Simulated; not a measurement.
Consider the following.

```xyz
2
Lattice="0.0294 2.7572 2.7235 2.7572 0.0294 2.7235 2.7866 2.7866 0.0000" Properties=species:S:1:pos:R:3 pbc="T T T"
Mg     0.0000     0.0000     0.0000
Se     2.7866     2.7866     2.7235
```

The numbers are results of r2SCAN with spin-orbit coupling, rigid bands (plane waves, PAW), not measurements. Condition of this run: uniaxial stress along [110] of -2 GPa (compression positive) (the target of the relaxation). How the cell was made: cell and atoms relaxed with r2SCAN, then loaded as said.

### Question
What conductivity effective mass do dilute electrons have at 300 K?

### Answer
0.27 (x), 0.27 (y), 0.43 (z) mₑ.

### Question
Predict the hole conductivity mass (n e² τ/σ) at 300 K, by direction if it differs.

### Answer
0.55 (x), 0.55 (y), 0.97 (z) mₑ, from the diagonal elements of σ. The equal x and y values don't mean isotropy in the plane: the stress along [110] gives σ a large negative xy element, so holes are much heavier along [110] than along [1-10]. For electrons the xy element is small and positive, which makes them slightly lighter along [110].

### Question
And the band gap?

### Answer
2.20 eV at this level; semilocal functionals usually fall short of the measured gap.

Rigid bands, one relaxation time for all states, no polarons.
